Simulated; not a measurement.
```
CELL_PARAMETERS angstrom
      3.88717     0.00000     0.00000
     -1.94358     3.36639     0.00000
      0.00000     0.00000    25.50442
ATOMIC_POSITIONS crystal
  Ga 0.00000 0.00000 0.00010
  P  0.00000 0.00000 0.09402
  Ga 0.66667 0.33333 0.12532
  P  0.66667 0.33333 0.21872
  Ga 0.33333 0.66667 0.24995
  P  0.33333 0.66667 0.34336
  Ga 0.00000 0.00000 0.37480
  P  0.00000 0.00000 0.46873
  Ga 0.33333 0.66667 0.50001
  P  0.33333 0.66667 0.59337
  Ga 0.66667 0.33333 0.62479
  P  0.66667 0.33333 0.71866
  Ga 0.33333 0.66667 0.75016
  P  0.33333 0.66667 0.84402
  Ga 0.66667 0.33333 0.87531
  P  0.66667 0.33333 0.96867
```

These are PBE (plane waves to 420 eV, PAW) values and carry that method's errors. Spin–orbit coupling is left out; PBE gaps are too small against experiment. Its k-point mesh 9×9×2, Fermi–Dirac width 0.01 eV.

Question: Which polytype is this, and how does it compare with the cubic form?

Answer: GaP 8H (hcchchhc), stacking ACBABCBC, hexagonality 50 %, space group P3m1 (a stacking that need not occur in nature); +4.3 meV/atom against 3C, layer spacing over a = 0.8201 (ideal 0.8165).
